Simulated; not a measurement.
Take Cd in the hcp (Mg type) structure (space group P6_3/mmc, No. 194; a = 2.962 Å, c = 5.798 Å) as the base.

Level of theory: plane-wave PAW DFT at the r2SCAN level (unnamed code 500 eV), no spin-orbit coupling.

For the base:

```
Quantity           Result
---------------  --------
Volume per atom  22.03 Å³
c/a ratio           1.958
```

Modification: every Cd is replaced by Ga; the structure is relaxed again.

Question: What happens to the volume per atom?

Answer: The volume per atom decreases by 4.06 Å³ to 17.97 Å³.

Question: Predict the new c/a ratio.

Answer: The c/a ratio drops by 0.335, from 1.958 to 1.623.

No phonon test of stability was made. As relaxed here, Ga is a hypothetical phase, not in the database extracts checked. Ga changed its c/a ratio markedly on relaxing but kept the hcp structure type and space group.
